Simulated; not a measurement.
Start from YN in the rock salt structure (space group Fm-3m, No. 225; a = 4.856 Å). Axes: x, y, z lie along the cube axes.

Computed with PBEsol (PAW, no spin-orbit coupling).

For the base:

```
Item                                   Value
---------------------  ---------------------
Valley order           X along ⟨100⟩ 0.08 eV
Smallest direct gap                  0.45 eV
Valence-band top at Γ    0.00, 0.00, 0.00 eV
```

Modification: tensor shear ε_xy = +0.29 % (engineering shear γ = 0.0058); the atoms relax in the strained cell.

Q: What does the calculation give for the stress, valley order, smallest direct gap and valence-band top at Γ after the change?

A: The stress (xx, yy, zz, yz, xz, xy; compression positive) is (0.00, 0.00, 0.00, 0.00, 0.00, -0.73) GPa; the valley order (the lowest conduction-band minima on the path, energy above the VBM, named in the base's zone) becomes X along [001] 0.06 eV; X along [100] 0.06 eV (base: X along ⟨100⟩ 0.08 eV); the smallest direct gap drops by 0.016 eV, from 0.45 eV to 0.44 eV; the valence-band top at Γ (three highest levels, from the VBM) becomes 0.00, -0.01, -0.02 eV (base: 0.00, 0.00, 0.00 eV).

Whether these cells are dynamically stable was not tested. The zero or small gap of YN can change with the level of theory.
